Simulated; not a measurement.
Consider a periodic stack without vacuum, rock-salt TaN (1 1 1) on 3C silicon carbide (1 1 1) (film strained to the substrate, faces as cut): substrate slab C6Si6, film N4Ta4, surface cells [[0, -1], [1, -1]] and [[1, 0], [0, 1]], film strained by -0.8 and -0.8 %, faces C/Si and N/Ta as cut (like faces can put a slab off its formula). Its start:

```
CELL_PARAMETERS angstrom
      3.09713     0.00000    -0.09491
      1.54856     2.68219    -0.07862
     -1.62470     0.57245    26.34103
ATOMIC_POSITIONS crystal
  C  0.85786 0.44438 0.02384
  C  0.27382 0.77264 0.12040
  C  0.68871 0.09762 0.21601
  C  0.09872 0.41943 0.31204
  C  0.51367 0.74191 0.40860
  C  0.93261 0.06635 0.50516
  Si 0.91897 0.44186 0.09470
  Si 0.33517 0.76705 0.19184
  Si 0.74525 0.08869 0.28796
  Si 0.15951 0.41103 0.38404
  Si 0.57721 0.73395 0.47972
  Si 0.89087 0.03022 0.57406
  N  0.16605 0.11682 0.63275
  N  0.58290 0.46012 0.72852
  N  0.01393 0.79320 0.82782
  N  0.43973 0.11776 0.92531
  Ta 0.85207 0.78255 0.67976
  Ta 0.30701 0.14765 0.77899
  Ta 0.73836 0.45483 0.87961
  Ta 0.15739 0.77891 0.98133
```

The start was prepared with a machine-learned potential, and the result is one local minimum, with the in-plane cell held and forces under 0.04 eV/Å; the film can end far from its bulk form.

All values below come from PBE (plane waves to 420 eV, PAW). No spin–orbit coupling; the runs are not spin-polarised; PBE gaps are too small against experiment. Its k-point mesh 12×12×1, Fermi–Dirac width 0.05 eV.

### Question
Predict the relaxed interface.

### Answer
The interface area is 8.3 Å². The period is 26.42 Å, the gaps between the outermost planes at the two interfaces is 1.82 and 1.14 Å and the C–Ta contacts across the interfaces within 1.22 times the sum of covalent radii is 3, mean 2.12 Å. The N–Si contacts across the interfaces within 1.22 times the sum of covalent radii is 1, mean 1.82 Å, the estimate of the barrier is withheld, since the two interfaces are unlike and the slope of the mean potential energy in the substrate comes out as -5.1 MV/cm × e.
